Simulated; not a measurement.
**BaAg2GeS4: response to strain**

Base system: BaAg₂GeS₄ (space group I-42m, No. 121; a = 6.726 Å, c = 8.050 Å). Axes: x, y, z lie along a, b, c of the conventional cell.

Strains are applied to the cell and any free atomic positions relax.

Method: PBEsol (PAW; 420 eV plane waves; scalar-relativistic without spin-orbit coupling).

Notes on the quantities. energy relative to the base: free energy F.

```json
[
 {"uniaxial strain ε_zz (%)": "0", "energy relative to the base (meV/atom)": "0.0"},
 {"uniaxial strain ε_zz (%)": "0.75", "energy relative to the base (meV/atom)": "0.2"},
 {"uniaxial strain ε_zz (%)": "1.5", "energy relative to the base (meV/atom)": "?"},
 {"uniaxial strain ε_zz (%)": "2.25", "energy relative to the base (meV/atom)": "1.7"},
 {"uniaxial strain ε_zz (%)": "3", "energy relative to the base (meV/atom)": "3.0"}
]
```

**Question.** Fit ΔE = Aε² + Bε³ (ε in %) to the rows shown and predict the withheld row.

**Answer.** Least squares on the printed values gives A = 0.345 and B = -0.0041 meV/atom (largest residual 0.0 meV/atom); this predicts 0.8 meV/atom, and the run gives 0.8 meV/atom, in agreement.

Stability against distortions was not tested.
